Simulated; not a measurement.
Start from Ti2O3 (space group P2_1/m, No. 11; a = 4.9920 Å, b = 2.9283 Å, c = 7.5615 Å, α = 90.00°, β = 104.28°, γ = 90.00°; a cell from a computed database, its experimental status unchecked).

Method: PBEsol/PAW, no spin-orbit coupling.

Base values:

- Volume per atom = 10.71 Å³
- Band gap = zero

Perturbation: cell and atoms relaxed at a pressure of 1.5 GPa.

**Question.** How does this affect the volume per atom and band gap?

**Answer.** The volume per atom falls by 0.146 Å³ (10.71 Å³ → 10.57 Å³); the band gap stays zero.

Load acts through the strain it causes; cell and atoms are relaxed under it. Whether these cells are dynamically stable was not tested. No Hubbard U is applied, and correlation can decide whether such a compound is a metal. All final runs are without spin polarisation. A zero or small gap of Ti2O3 can be the functional's error rather than a property of the material.
